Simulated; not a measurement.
# GaN: Ga → Ge

Start from GaN in the wurtzite structure (space group P6_3mc, No. 186; a = 3.183 Å, c = 5.184 Å).

Now apply this change: full substitution Ga → Ge; the structure is relaxed again.

Level of theory: DFT with r2SCAN, PAW potentials and a 500 eV plane-wave cutoff, without spin-orbit coupling. Γ-centred 17×17×7 mesh, Fermi–Dirac width 0.05 eV, for the changed cell.

- Volume per atom = 13.48 Å³ (base 11.37 Å³)
- Density = 5.34 g/cm³ (base 6.11 g/cm³)
- Lattice parameter a = 5.776 bohr (base 6.015 bohr)
- c/a ratio = 2.181 (base 1.628)
- Shortest interatomic distance = 3.677 bohr (base 3.677 bohr)
- Band gap = zero (base 2.35 eV)

Final structure:

```
CELL_PARAMETERS angstrom
      3.05633     0.00000     0.00000
     -1.52817     2.64686     0.00000
      0.00000     0.00000     6.66488
ATOMIC_POSITIONS crystal
  Ge 0.33333 0.66667 0.99894
  Ge 0.66667 0.33333 0.49894
  N  0.33333 0.66667 0.37586
  N  0.66667 0.33333 0.87586
```

Whether these cells are dynamically stable was not tested. As relaxed here, GeN is a hypothetical phase, not in the database extracts checked. The final runs are not spin-polarised. GeN changed shape or symmetry markedly on relaxing and may have left the parent's structure type.
